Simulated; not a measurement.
**ScCuO2: response to strain**

Take ScCuO$_{2}$ (space group P6_3/mmc, No. 194) as the base.

```cif
data_Cu2O4Sc2
_chemical_formula_sum 'Cu2 Sc2 O4'
_space_group_name_H-M_alt 'P 1'
_space_group_IT_number 1
_cell_length_a 3.20286
_cell_length_b 3.20286
_cell_length_c 11.28434
_cell_angle_alpha 90.000
_cell_angle_beta 90.000
_cell_angle_gamma 120.000
loop_
_space_group_symop_operation_xyz
  'x, y, z'
loop_
_atom_site_label
_atom_site_type_symbol
_atom_site_fract_x
_atom_site_fract_y
_atom_site_fract_z
_atom_site_occupancy
Cu1 Cu 0.33333 0.66667 0.25000 1
Cu2 Cu 0.66667 0.33333 0.75000 1
Sc1 Sc 0.00000 0.00000 0.00000 1
Sc2 Sc 0.00000 0.00000 0.50000 1
O1 O 0.33333 0.66667 0.08947 1
O2 O 0.66667 0.33333 0.58947 1
O3 O 0.33333 0.66667 0.41053 1
O4 O 0.66667 0.33333 0.91053 1
```

Strains are applied to the cell and any free atomic positions relax.

All numbers come from PBEsol/PAW, without spin-orbit coupling.

Notes on the quantities. pressure: mean of the normal stresses, compression positive.

```json
[
 {"isotropic strain (%)": "-3", "pressure (GPa)": "17.4"},
 {"isotropic strain (%)": "-2.25", "pressure (GPa)": "12.4"},
 {"isotropic strain (%)": "-1.5", "pressure (GPa)": "?"},
 {"isotropic strain (%)": "-0.75", "pressure (GPa)": "3.7"},
 {"isotropic strain (%)": "0", "pressure (GPa)": "0.0"}
]
```

### Question
Fit P = P₀ − Bδ + Cδ² with δ = (1 + ε)³ − 1 to the rows shown and predict the withheld row.

### Answer
Least squares on the printed values gives P₀ = 0.0 GPa, B = 153 GPa (at held cell shape), C = 524 GPa (largest residual 0.0 GPa); this predicts 7.8 GPa, and the run gives 7.8 GPa, in agreement.

No phonon test of stability was made. No Hubbard U is applied. The final runs are not spin-polarised.
